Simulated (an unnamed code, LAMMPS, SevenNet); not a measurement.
Antifluorite Na2O, lattice parameter a

Reference value: 5.55 Å (measured, room temperature, not corrected to a static lattice; as tabulated in Shukla et al. (1998), arXiv:cond-mat/9803380).

Question: What do ionic model pedone2006, SevenNet-0, LDA, PBE, PBEsol, r²SCAN, B3LYP (VWN-RPA form), PBE0, Hartree–Fock give, and how far is each from the reference?

Answer: 
```tsv
level (code)	value (Å)	difference (%)
ionic model pedone2006 (rigid ions, LAMMPS)	5.321	-4.13
SevenNet-0	5.588	+0.68
LDA (unnamed code)	5.405	-2.61
PBE (unnamed code)	5.591	+0.74
PBEsol (unnamed code)	5.522	-0.50
r²SCAN (unnamed code)	5.497	-0.95
B3LYP (VWN-RPA form) (unnamed code)	5.529	-0.38
PBE0 (unnamed code)	5.508	-0.76
Hartree–Fock (unnamed code)	5.486	-1.15
```

The reference is not for a static lattice or low temperature, so close values are not ranked against it. Off by more than 1.25 %, or 1.75 % on the side where a correction would as a rule narrow the miss (bounds picked here): ionic model pedone2006 (-4.13 %), LDA (-2.61 %).

The measured value isn't corrected to a static lattice, so vibrations enter the comparison. A static lattice is as a rule a little smaller than the measured one.  Cutoffs and k meshes differ between the levels. The unnamed code's density-functional and Hartree–Fock values are scalar-relativistic unless marked +SOC, with PAW data made under PBE.

Empirical potentials (ionic model pedone2006) are fitted to chosen data: where that held the value shown, agreement is built in, and what lay outside the fit can be far off. Machine-learned potentials (SevenNet-0) are trained on DFT data: a solid inside that data is no test of them.

Differences are worked out from the printed values.

The unnamed code is a first-principles code.
